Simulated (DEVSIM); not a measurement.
Structure: Cr/ZrO2/SiO2/n-Si capacitor, at 250 K.

| layer (left to right) | material | thickness (nm) | Nd (cm⁻³) |
|---|---|---|---|
| 1 | ZrO2 | 6.10 | - |
| 2 | SiO2 | 0.800 | - |
| 3 | Si | 10000 | 3.3e15 |

Metal gate on the left, work function 4.5 eV. Fixed charge at the semiconductor interface 1.8e11 cm⁻² (in units of +e); interface traps 8.5e10 cm⁻² eV⁻¹, uniform in energy, neutral level at 0.5 of the gap above the valence band.

This is a model device: material constants are rounded textbook-type values typed into the input, and sizes, dopings and lifetimes were drawn at random. Values at 300 K; Nc and Nv go as T^1.5, mobilities as T to minus their exponent, the gap by Varshni's rule with the affinity fixed.

```tsv
parameter	ZrO2	SiO2	Si
gap (eV)	5.7	9	1.124
affinity (eV)	2.6	0.9	4.05
permittivity	25	3.9	11.7
Nc (cm⁻³)	-	-	2.86e19
Nv (cm⁻³)	-	-	3.1e19
Varshni α (eV/K)	-	-	0.000473
Varshni β (K)	-	-	636
```

Simulated with DEVSIM: 1D Poisson equation in equilibrium, Boltzmann statistics, complete ionisation; no quantum confinement or tunnelling. Metal contacts follow the ideal Schottky-Mott rule: no Fermi-level pinning, no interface dipoles.

Base results: flat-band voltage (V) 0.25; minimum of the low-frequency capacitance (μF/cm²) 0.0343; threshold voltage (band bending 2φF) (V) -0.53; capacitance of the dielectric stack (μF/cm²) 1.97.

### Question
What follows from this one change: temperature 250 → 400 K?

### Answer
flat-band voltage 0.25 → 0.11 V; minimum of the low-frequency capacitance 0.0343 → 0.0453 μF/cm²; threshold voltage (band bending 2φF) -0.53 → -0.34 V; capacitance of the dielectric stack little changed (1.97 μF/cm²).

### Question
What follows from this one change: gate work function 4.5 → 4.35 eV?

### Answer
flat-band voltage 0.25 → 0.10 V; minimum of the low-frequency capacitance little changed (0.0340 μF/cm²); threshold voltage (band bending 2φF) -0.53 → -0.68 V; capacitance of the dielectric stack little changed (1.97 μF/cm²).

### Question
What follows from this one change: ZrO2 thickness 0.0061 → 0.0073 μm?

### Answer
flat-band voltage little changed (0.25 V); minimum of the low-frequency capacitance little changed (0.0343 μF/cm²); threshold voltage (band bending 2φF) little changed (-0.53 V); capacitance of the dielectric stack 1.97 → 1.78 μF/cm².
